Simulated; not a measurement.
C (diamond, strained to R-3m), r2SCAN, rigid bands: Condition of this run: uniaxial stress along [111] of -77 GPa (compression positive) (the target of the relaxation). band gap 3.20 eV, N_c = 4.63e18 cm⁻³ and N_v = 1.05e19 cm⁻³ at 300 K, direction-averaged conductivity masses of 0.193 mₑ (electrons) and 0.215 mₑ (holes); both carriers are much lighter along [111] than across it. Take k_BT = 0.02585 eV.

Question: Find the intrinsic carrier density and the intrinsic Fermi level.

Answer: n_i = √(N_c N_v) exp(−E_g/2k_BT) = 6.97e18 × exp(−61.89) = 9.2e-9 cm⁻³. The level lies (k_BT/2) ln(N_v/N_c) = 11 meV from mid-gap (positive towards the conduction band). Each 0.1 eV added to the gap lowers n_i by a factor of 6.9.

Question: What built-in voltage has an abrupt junction with N_A = 1e16 and N_D = 1e17 cm⁻³, all dopants ionised?

Answer: V_bi = E_g/e − (k_BT/e) ln(N_c N_v/(N_A N_D)) = 3.20 − 0.02585 × 10.79 = 2.92 V. It follows the computed gap one for one.

Rigid, parabolic bands with the computed gap; masses take one relaxation time for all states. Spin-orbit coupling is left out. Geometry: cell and atoms relaxed with PBEsol.
